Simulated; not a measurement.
**ScCuO2: energy against strain**

ScCuO2 (P6_3/mmc, 12.531 Å³/atom and stress up to 0.01 GPa in the relaxed cell, c along z) under a strain ε along c (axis z), the other axes held. PBEsol in a plane-wave DFT program (PAW, default set), 420 eV, 12×12×3 Γ-centred mesh, Fermi-Dirac smearing 0.05 eV; ions are relaxed, or left where forces stay under 0.02 eV/Å, within the symmetry of each cell.

Here s stands for strain and y for E less E0.

| strain (%) | E less E0 (meV/atom) |
|---|---|
| -3.00 | ? |
| -1.50 | 3.52 |
| -0.75 | 0.87 |
| 0.00 | 0.00 |
| 0.75 | 0.86 |
| 1.50 | 3.37 |

The 5 complete rows are fitted with a parabola, y against s. Least squares gives y = 0.003 - 0.0413·s + 1.5302·s². Residuals (row less fit): 0.012, -0.025, -0.003, 0.027, -0.014; standard error 0.029 (degrees of freedom: 2). Twice the quadratic coefficient over the volume, 2 × 1.5302 meV × 10⁴ × 0.1602 / 12.531 Å³, is the elastic constant C33 = 391 ± 4 GPa (± standard error of the fit, which holds the terms cut off).

Problem. Predict the withheld y at s = -3.00 from the fit, and compare with the calculation.

Solution. y = 0.003 - 0.0413 × (-3.00) + 1.5302 × (-3.00)² = 13.899 meV/atom. The calculation gives 14.42 meV/atom, 0.521 meV/atom above the prediction (3.6 % of the range of y in the table). The row lies outside the fitted rows, so this is an extrapolation. From the scatter of the fitted rows alone, a prediction at this place has a standard error of 0.120 meV/atom, so the miss is 4.3 times that.

A polynomial of degree 3 through the 8 other runs of the series gives 14.42 there, so most of the miss is curvature that the fit leaves out. The start is a measured cell from the literature; how it stands against other phases or cation orders wasn't checked. Rows are the converged runs of the series near zero and its far end, less any whose ions stayed unrelaxed beside relaxed ones; series whose fitted rows scatter by over a few per cent of the range, as at a crossing or softening among them, aren't shown in this form. Most that stay on the fit to the last digits aren't either.
